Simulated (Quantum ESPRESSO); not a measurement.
Checking a run of Quantum ESPRESSO on SnO₂ (Pbca, 24 atoms in the cell). The aim is a self-consistent single point with DFT, LDA (PZ), plane waves, GBRV 1.5 ultrasoft (LDA) pseudopotentials.

Cell that was meant: a = 5.1569 Å, b = 10.1620 Å, c = 5.2470 Å, α = 90.00°, β = 90.00°, γ = 90.00°.

Part of the input:

```fortran
/
&SYSTEM
    ibrav = 0,
    nat = 23,
    ntyp = 2,
    ecutwfc = 40,
    ecutrho = 200,
```

The program printed (abridged):

```
     G-vector sticks info
     --------------------
     sticks:   dense  smooth     PW     G-vecs:    dense   smooth      PW
   [... lines left out ...]
        k(   12) = (  -0.5000000  -0.2537313   0.3276094), wk =   0.1666667
        k(   13) = (  -0.2500000   0.0000000   0.3276094), wk =   0.1666667
        k(   14) = (  -0.2500000   0.2537313   0.3276094), wk =   0.1666667

     Dense  grid:    88681 G-vectors     FFT dimensions: (  45,  90,  45)

     Smooth grid:    63321 G-vectors     FFT dimensions: (  40,  80,  40)

     Initial potential from superposition of free atoms

     starting charge     193.9997, renormalised to     202.0000
     Self-consistent Calculation

     iteration #  1     ecut=    40.00 Ry     beta= 0.70

     total energy              =   -1752.85347767 Ry
     estimated scf accuracy    <       6.44954241 Ry

     iteration #  2     ecut=    40.00 Ry     beta= 0.70

     total energy              =   -1754.46847862 Ry
     estimated scf accuracy    <       6.06704966 Ry

     iteration #  3     ecut=    40.00 Ry     beta= 0.70

     total energy              =   -1755.70219135 Ry
     estimated scf accuracy    <       0.23724229 Ry

   [... 14 blocks of this kind left out ...]

     iteration # 18     ecut=    40.00 Ry     beta= 0.70

     total energy              =   -1755.78347157 Ry
     estimated scf accuracy    <          1.1E-11 Ry

     iteration # 19     ecut=    40.00 Ry     beta= 0.70
     End of self-consistent calculation

     the Fermi energy is    11.7463 ev

!    total energy              =   -1755.78347157 Ry
     estimated scf accuracy    <          2.6E-12 Ry
     smearing contrib. (-TS)   =      -0.00120417 Ry
     internal energy E=F+TS    =   -1755.78226740 Ry

     convergence has been achieved in  19 iterations

     Forces acting on atoms (cartesian axes, Ry/au):

     atom    1 type  1   force =     0.00140866    0.00445892   -0.00529667
     atom    2 type  1   force =     0.00467315   -0.00754717   -0.00136260
     atom    3 type  1   force =    -0.00599214   -0.01142104    0.00408041
     atom    4 type  1   force =     0.00888415    0.01400612    0.00903527
   [... lines left out ...]

     Total force =     0.109699     Total SCF correction =     0.000007

          total   stress  (Ry/bohr**3)                   (kbar)     P=      -90.89
  -0.00065043   0.00000506  -0.00000966          -95.68        0.74       -1.42
   0.00000506  -0.00061632  -0.00001345            0.74      -90.66       -1.98
  -0.00000966  -0.00001345  -0.00058686           -1.42       -1.98      -86.33

   JOB DONE.
```

### Question
Is anything amiss in this input, and did it matter?

### Answer
The run is not sound. The fault is an atom count that does not match the list of atoms. The program trusts the stated count: too many runs off the end of the list, too few drops the atoms at the end of the list, here one O, with only a warning. To fix it, make the count match the list. The run converged in 19 iterations without an error; against the sound input the pressure goes from -11.86 to -9.09 GPa, the largest force goes from 0.121 to 1.389 eV/Å and no clean gap remains on the mesh (levels overlap or are partly filled), against 0.49 eV before. The full log also holds: “Warning: card O     9.7302217138    9.1809791174    7.3443607442 ignored”.

The sound input it was made from differs as follows (other fixes are possible):
```diff
-    nat = 23,
+    nat = 24,
```

With that input, the run converged in 13 iterations: free energy E − TS -24329.7415 eV; top of the valence band (on the code's own zero) 9.83 eV; gap on the k-point mesh 0.49 eV; pressure -11.86 GPa; largest force (vector length) 0.121 eV/Å (DFT, LDA (PZ), plane waves, GBRV 1.5 ultrasoft (LDA) pseudopotentials).

On the sound input: the starting cell comes from a database of computed structures (which also holds hypothetical and non-ambient phases and stackings), without a prior relaxation at this level. With a pressure of about -12 GPa the cell is away from its equilibrium volume at this level.
